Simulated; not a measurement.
The parent structure is Ge in the diamond structure (space group Fd-3m, No. 227; a = 5.762 Å). Axes: x, y, z lie along the cube axes.

Level of theory: plane-wave PAW DFT at the PBE level (unnamed code 420 eV), no spin-orbit coupling.

Before the change:

- Pressure = 0.0 GPa
- Shortest interatomic distance = 2.495 Å

Perturbation: the cell is stretched by 1.00 % along z with no lateral relaxation; the atoms relax in the strained cell.

Problem. Estimate the effect on the pressure.

Solution. The pressure (mean of the normal stresses, compression positive) goes from zero to -0.6 GPa.

Problem. What happens to the shortest interatomic distance?

Solution. The shortest interatomic distance grows by 0.008 Å (2.495 Å → 2.503 Å).

Stability against distortions was not tested.
